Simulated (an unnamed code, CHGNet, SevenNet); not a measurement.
Lattice parameter a of LiNbO₃ (R-3c, No. 167, 10 atoms in the cell; start mp-552588; high-temperature phase) at several levels of theory

No measured value is used here.

```csv
level (code),value (Å)
CHGNet 0.3.0,5.260
SevenNet-0,5.273
SevenNet-l3i5,5.270
LDA (unnamed code),5.124
PBEsol (unnamed code),…
```

Question: Complete the blanks.

Answer: 
- PBEsol (unnamed code), value (Å): 5.182

CHGNet 0.3.0, SevenNet-0, SevenNet-l3i5, LDA, PBEsol: the relaxation could not lower the start's symmetry, so the cell can be a saddle point above a distorted one. The unnamed code's density-functional and Hartree–Fock values are scalar-relativistic unless marked +SOC, with PAW data made under PBE.

Machine-learned potentials (CHGNet 0.3.0, SevenNet-0, SevenNet-l3i5) are trained on DFT data: a solid inside that data is no test of them.

A start named mp-… is a Materials Project structure, which need not be a measured phase.
